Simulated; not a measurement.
Base system: WSi$_{2}$ (space group I4/mmm, No. 139; a = 3.229 Å, c = 7.870 Å; relaxed with 0.1 eV smearing). Axes: x, y, z lie along a, b, c of the conventional cell.

(Cell as relaxed with PBE.)

Levels (PAW): PBE (420 eV, scalar-relativistic without spin-orbit coupling); r2SCAN (500 eV, scalar-relativistic without spin-orbit coupling).

Each level relaxes its own structure.

| base | PBE | r2SCAN |
|---|---|---|
| volume per atom | 13.67 Å³ | 13.42 Å³ |
| lattice parameter a | 3.229 Å | 3.211 Å |
| band gap | zero | zero |

The change: uniaxial stress, 8 GPa tension along z; all other stress components relax to zero.

```csv
quantity,PBE,r2SCAN
volume per atom,13.83 Å³,13.55 Å³
energy relative to the base (free energy F),+6.2 meV/atom,+5.4 meV/atom
secant Young's modulus along z,450 GPa,510 GPa
```

PBE's volume per atom lies 0.28 Å³ above r2SCAN's (2.1 %); PBE's energy relative to the base lies slightly above r2SCAN's; PBE's secant Young's modulus along z lies below r2SCAN's. Neither level is exact; r2SCAN is the comparison here, not a measurement.

Load acts through the strain it causes; cell and atoms are relaxed under it. Stability under load was not tested beyond the relaxation. All final runs are without spin polarisation.
